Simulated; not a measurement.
**GaN, thickness series**

The parent structure is GaN in the wurtzite structure (space group P6_3mc, No. 186; a = 3.218 Å, c = 5.243 Å). Axes: x lies along a and z along c of the hexagonal cell.

Free-standing slabs (4 atom(s) a layer) normal to the y axis with 15 Å of vacuum; in-plane cell held at bulk.

Computed with DFT with PBE, PAW potentials and a 420 eV plane-wave cutoff, without spin-orbit coupling.

**Question.** Only one of these has a direct gap. Which?
(A) 4 layers
(B) 1 layer
(C) 3 layers

**Answer.** B, 1 layer. Computed: 3 layers: indirect, k = (0.100, 0, 0) in the run's primitive reciprocal basis → Γ; 1 layer: direct at Γ; 4 layers: indirect, k = (0.100, 0, 0) in the run's primitive reciprocal basis → Γ

Whether these cells are dynamically stable was not tested. Labels are those of the standard path for the cell's own space group.
